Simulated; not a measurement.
cubic perovskite SrTiO3, (001) cell, strained to SrTiO3 -3.0% (untilted and non-polar, as the cell's symmetry holds it, where a distortion can lie lower; held in plane at the lattice of SrTiO3 strained by -3 %): strain -3.00 and -3.00 % in plane, +2.09 % along the normal after relaxing.

```
CELL_PARAMETERS angstrom
      3.81838     0.00000     0.00000
      0.00000     3.81838     0.00000
      0.00000     0.00000     4.01871
ATOMIC_POSITIONS crystal
  Sr 0.00000 0.00000 0.00000
  O  0.50000 0.50000 0.00000
  Ti 0.50000 0.50000 0.50000
  O  0.50000 0.00000 0.50000
  O  0.00000 0.50000 0.50000
```

Levels used, each named beside its values: PBE (plane waves to 420 eV, PAW); r2SCAN (plane waves to 500 eV, PAW); HSE06 (plane waves to 420 eV, PAW). Geometries and values that name no level are of the first. Scalar-relativistic, without spin–orbit coupling; the runs are not spin-polarised; PBE gaps are too small against experiment. Its k-point mesh 8×8×8, Fermi–Dirac width 0.01 eV. HSE06 ran on meshes of its own (5×5×5); its edges and gaps are taken over the mesh and over extra points off it, mostly where PBE has its edges.

All levels ran on one geometry.

```csv
level,mesh,gap (eV),valence edge over the mean potential (eV),conduction edge (eV)
PBE,8×8×8,1.81,6.34,8.15
r2SCAN,8×8×8,2.20,6.01,8.20
HSE06,5×5×5,3.29,5.30,8.59
```
